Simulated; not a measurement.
Abridged output:

```
Pseudopotential: Ti, paw, valence charge 12
Pseudopotential: S, paw, valence charge 6
Crystal: 6 atoms, lattice volume = 118.572 Å³
Basis set: ecut = 420 eV, 2319 PW (Γ), exchange–correlation on 80×80×48 points (8 copies of the dense FFT grid, shifted against one another)
Bands: 30, of which v1, the nominal top of the filled ones, is band 24 counted from 1 (23 counted from 0)
Symmetry: 16 space group operations
k-points: 120 of 896
Functional: x = pbe(κ = 0.804, μ = 0.2195149727645171), c = pbe(β = 0.06672455060314922)
SCF iter   1: F=—  HF=-8614.683679 eV  |F-HF|=—  |Δ(HF+E_count)|=         —  Δρ=2.94e-3  dr2=7.17e-3  ethr=1.77e-3  ⟨swp⟩=5.7  Hψ=15144  notcnv=0
SCF iter   2: F=—  HF=-8614.682297 eV  |F-HF|=—  |Δ(HF+E_count)|=   1.38e-3  Δρ=1.59e-3  dr2=2.74e-3  ethr=1.49e-5  ⟨swp⟩=1.3  Hψ=4806  notcnv=0
SCF 1 converged in 9 iterations: F = -8614.682933 eV  dr2 = 9.29e-11
SCF converged after 9 iterations
Free energy (F): -8614.682933 eV
Internal energy: -8614.678230 eV  (E = F + TS)
E sigma→0 (E₀):  -8614.680581 eV
Entropy (-TS):   -0.004702 eV (-0.784 meV/atom)
Fermi energy:    7.265885 eV
--- Forces (eV/Å), atoms counted from 1 ---
  atom   1  Ti     0.00000000    -0.00000000     0.00000000
  atom   2  Ti     0.00000000     0.00000000     0.00000000
  atom   3  S      0.00005824     0.00005824     0.00000000
  atom   4  S      0.00005824    -0.00005824     0.00000000
  atom   5  S     -0.00005824     0.00005824     0.00000000
  atom   6  S     -0.00005824    -0.00005824     0.00000000
--- Stress (GPa, compression-positive) ---
       -0.004733       0.000000       0.000000
        0.000000      -0.004733       0.000000
        0.000000       0.000000      -0.004691
  P = ⅓ Tr σ = -0.0047 GPa (-0.047 kbar)
```

Q: What was computed, and what are the main results?

A: TiS2, 6 atoms in the cell, with PBE (PAW; 420 eV plane waves; no spin-orbit coupling). The last SCF converged to F = -8614.682933 eV, or -1435.7805 eV per atom, at a pressure of 0.00 GPa. The total energy compares only with runs of the same code, potentials and settings.

Stability against distortions was not tested. All final runs are without spin polarisation. The cell was made from TiO2 by this change: O → S; the result is a hypothetical phase, not in the database extracts checked.
